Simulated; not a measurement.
Ag: energy against volume

Ag (fcc, Fm-3m, 16.655 Å³/atom at rest, cube axes along x, y and z) under an equal strain ε along all three axes. PBEsol in a plane-wave DFT program (PAW, default set), 420 eV, 28×28×28 Γ-centred mesh, Fermi-Dirac smearing 0.10 eV; ions are relaxed within the symmetry of each cell.

Here V stands for volume and E for E less E0.

```
volume (Å³/atom)  E less E0 (meV/atom)  pressure (GPa)
----------------  --------------------  --------------
15.200                               ?               ?
15.675                           24.26            8.57
15.916                           13.27            6.14
16.160                            5.72            3.91
16.406                            1.36            1.87
16.655                            0.00            0.00
16.906                            1.42           -1.70
17.159                            5.43           -3.26
17.415                           11.86           -4.67
17.674                           20.52           -5.96
```

Taking the third-order Birch-Murnaghan form, a cubic in V^(-2/3) for E over the 9 complete rows: With u = V^(-2/3) - 0.153, the rows have u = 0.006660, 0.005044, 0.003449, 0.001881, 0.000333, -0.001188, -0.002684, -0.004161, -0.005618. Least squares gives E = 0.081 - 437.5·u + 588579·u² + 3335895·u³. Residuals (row less fit): 0.001, -0.007, 0.010, -0.003, -0.001, -0.006, -0.001, 0.008, -0.004; standard error 0.007 (degrees of freedom: 5). Its minimum lies at u = 0.000370, so V0 = (0.153370)^(-3/2) = 16.65. There d²E/du² = 1185000 and d³E/du³ = 2.002e7, so B0 = (4/9) × 16.65^(-7/3) × 1185000 × 0.160218 = 119 GPa (the last factor turns the table's units into GPa).

Q: What does the fit predict for E at V = 15.200, and how far is the calculated value from it?

A: u = 0.009969, so E = 0.081 - 437.5 × 0.009969 + 588579 × 0.009969² + 3335895 × 0.009969³ = 57.518 meV/atom. The calculation gives 57.51 meV/atom, 0.008 meV/atom below the prediction (0.0 % of the range of E in the table). The row lies outside the fitted rows, so this is an extrapolation. From the scatter of the fitted rows alone, a prediction at this place has a standard error of 0.035 meV/atom, so the miss is 0.2 times that.

In a metal these values are sensitive to mesh and smearing; energies are taken to zero smearing, stresses follow the free energy. Other structures, which can take over under pressure, weren't tried. Rows are the converged runs of the series near zero and its far end; series whose fitted rows scatter by over a few per cent of the range, as at a crossing or softening among them, aren't shown in this form.
